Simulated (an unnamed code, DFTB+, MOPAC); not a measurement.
# Wurtzite BN (high-pressure phase): properties by level of theory

Reference values: lattice constant a 2.55 Å (measured, temperature not stated, not corrected to a static lattice; as tabulated in Doll et al. (2008), arXiv:0810.5476); lattice parameter c 4.2 Å (measured, temperature not stated, not corrected to a static lattice; as tabulated in Doll et al. (2008), arXiv:0810.5476).

```
level (code)                             equilibrium lattice constant a (Å)  c axis length (Å)
---------------------------------------  ----------------------------------  -----------------
AM1 semi-empirical Hartree-Fock (MOPAC)                               2.580              4.256
DFTB cp2k-nonscc (DFTB+)                                              2.610              4.319
PM7 semi-empirical Hartree-Fock (MOPAC)                               2.630              4.328
PBE-D3(BJ) (unnamed code)                                                   2.542              4.204
PBE-D4 (unnamed code)                                                       2.542              4.204
Hartree–Fock (unnamed code)                                                 2.538              4.192
```

Differences from the reference values (errors of the level alone only where the reference is corrected to a static lattice):

```tsv
level	lattice constant a (%)	lattice parameter c (%)
AM1 semi-empirical Hartree-Fock (MOPAC)	+1.18	+1.33
DFTB cp2k-nonscc	+2.35	+2.83
PM7 semi-empirical Hartree-Fock (MOPAC)	+3.14	+3.05
PBE-D3(BJ)	-0.31	+0.10
PBE-D4	-0.31	+0.10
Hartree–Fock	-0.47	-0.19
```

Nearest: lattice constant a, not ranked (reference at room or unstated temperature); lattice parameter c, not ranked (reference at room or unstated temperature).

Caveats: the method was fitted mainly to molecules (AM1 semi-empirical Hartree-Fock (MOPAC), PM7 semi-empirical Hartree-Fock (MOPAC)); the run uses a supercell at the zone centre in place of a k mesh (AM1 semi-empirical Hartree-Fock (MOPAC), PM7 semi-empirical Hartree-Fock (MOPAC)); this tight-binding set is not self-consistent in the charges (DFTB cp2k-nonscc). The unnamed code's density-functional and Hartree–Fock values are scalar-relativistic unless marked +SOC, with PAW data made under PBE.

Differences are worked out from the printed values.

Static lattice: no zero-point or thermal effects.

The unnamed code is a quantum-chemistry and plane-wave program.
